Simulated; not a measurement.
**Ag_Cu (fcc Cu host)**

All values below come from PBE, PAW (plane waves to 420 eV). Set-up: 32-site cell; 6×6×6 shifted k-points; start: the Cu site; no Hubbard U; energies good to tenths of an eV; the relaxation kept the symmetry of the starting site.

Neighbours after relaxation, in Å: of the Ag atom: Cu 2.62, Cu 2.62, Cu 2.62, Cu 2.62, Cu 2.62, Cu 2.62, Cu 2.62, Cu 2.62 (the shell may go on).

Formation energies E_f are those of the neutral cell. Chemical conditions: host crystal and elements as references (Δμ(Cu) = 0.00 eV, Δμ(Ag) = 0.00 eV; Ag taken from its element, since no compound that bounds it was computed at this level; only phases computed here count, gases as isolated molecules at 0 K). Reference phases: Ag: fcc Ag, Cu: fcc Cu.

```csv
charge,moment (μB),point group,largest move off a lattice site (Å),"E_f, host crystal and elements as references (eV)"
0,not spin-polarised,Oh,0.05,0.48
```

Point groups are those of the whole cell at tolerances of 0.03 and 0.1 Å ("near" where only the looser one holds); none is given for unsettled states.

All states together cost roughly 7 core-minutes.
